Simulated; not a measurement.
Do energy and pressure agree? Two volumes of Y (P-3m1, 2 atoms in the cell)

```
Y
1.0
    1.81953    -3.15151     0.00000
    1.81953     3.15151     0.00000
    0.00000     0.00000     5.71281
Y
2
Direct
  0.33333   0.66667   0.25875
  0.66667   0.33333   0.75000
```

Method of the run: PBE, PAW files (plane waves).

Settings: basis.ecutwfc = 74.2 Ry; kpoints.mp_grid.grid = 10 10 6; hamiltonian.xc = pbe; hamiltonian.pseudopotentials = {kind: paw} (the program's default PAW files); scf.occupations.method = gaussian; scf.occupations.width = 0.0073 Ry. This cutoff ends a ladder whose last two steps agree within 1 meV/atom.

The second cell is the first with its lattice scaled by 0.98, at the same fractional positions.

The starting cell has typed, rounded lattice constants, without a prior relaxation at this level. Its lattice was rescaled by up to half a per cent. One atom was moved a little off its site on purpose. The program's pressure includes its estimate of the finite-basis (Pulay) stress.

| cell | volume (Å³/atom) | pressure (GPa) | F less the first cell's (meV/atom) |
|---|---|---|---|
| first | 32.7587 | 0.11 | 0.00 |
| second | 30.8322 | 2.86 | ? |

Question: Estimate the energy of the second cell from the pressures, and the bulk modulus between the two volumes.

Answer: With P = −dF/dV, the trapezoid gives ΔF ≈ −(P₁ + P₂)/2 · ΔV = −(1.485 GPa) · (-1.9265 Å³) = 17.86 meV/atom (1 eV/Å³ = 160.22 GPa). The modulus at fixed fractional positions is B = −ΔP/Δln V = 45 GPa, a mean over the interval; zero pressure lies outside it, so this is not the modulus at equilibrium. P(V) is curved, so the trapezoid lies high by about |ΔV|³·B·(1 + B′)/(12·V̄²) = 0.83 meV/atom for an assumed B′ = 4, which leaves 17.03 meV/atom. The runs gave 17.23 meV/atom, a miss of 0.20 meV/atom. Cases were kept where this miss is small, so the page shows the method and is no test of it.

Left out of this page: 15 runs of the series outside the window shown, repeating another row's setting, or not comparable.

Keys are those of the program.
